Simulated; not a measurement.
(Al,Ga,In)P: Al7Ga7In2P16

A 32-atom cell of (Al,Ga,In)P started in the zinc blende structure, site fractions Al 0.438, Ga 0.438, In 0.125, short-range order -0.07 in the first shell of the mixed sites (0 is random, a negative value favours unlike neighbours), space group P1 at the end.

The mixing enthalpy is taken against the end members in the zinc blende type, relaxed in the same cell and mesh.

Level of theory: PBE (plane waves to 420 eV, PAW). Spin–orbit coupling is left out; PBE gaps are too small against experiment. Its k-point mesh 3×3×3, Fermi–Dirac width 0.01 eV.

| Item | Value |
|---|---|
| volume per atom | 21.50 Å³ |
| Al–P bonds | 2.387 Å on average, from 2.363 to 2.409 (28) |
| Ga–P bonds | 2.394 Å on average, from 2.370 to 2.413 (28) |
| In–P bonds | 2.541 Å on average, from 2.532 to 2.547 (8) |
| mixing enthalpy per site of the mixed sublattice | 19 meV |
| departure of the mean lattice parameter from Vegard's line | under 0.15 %, inside the noise of the relaxations |
| PBE gap over the mesh and listed points off it | 1.65 eV |

```xyz
32
Lattice="-5.5628 5.5576 5.5582 5.5645 -5.5602 5.5625 5.5643 5.5617 -5.5608" Properties=species:S:1:pos:R:3 pbc="T T T"
Al     5.5679     2.7653    -2.7971
Al     5.5610     0.0222    -0.0221
In     5.5566    -2.7573     2.8003
Ga     2.7830     5.5876    -2.7961
Ga    -0.0040    -0.0219     0.0212
Ga     2.7807     2.7644     0.0268
Al     2.7831     0.0176     2.7527
Al     5.5606     2.7550     2.8037
Al     2.7809    -2.8071     5.5817
Ga     0.0090     5.5799     0.0216
Al    -0.0026     2.8040     2.7563
Ga     2.7366     5.5318     2.8071
In     0.0028    -0.0252     5.5361
Al     2.8334     2.7966     5.5415
Ga    -2.7327     5.5413     2.7992
Ga    -2.8309     2.8042     5.5308
P      1.4874    -1.4864     4.0749
P      6.9282     1.3936     1.3884
P      1.4739     4.2558    -1.3053
P     -1.4537     1.4834     4.0925
P      1.3667     1.3900     1.3953
P      4.1109     4.0934     1.4840
P      4.1826     1.3746     4.1676
P     -4.2001     4.1826     4.1480
P     -1.3794     4.1626     1.3730
P      1.3935     6.9537     1.3943
P      1.3646     4.1458     4.1914
P      4.1020    -4.2583     4.2502
P      1.5560     1.3921     6.9483
P      4.1827     4.1658    -4.1542
P      4.1893     1.4093    -1.3879
P      4.1021    -1.3075     1.2939
```
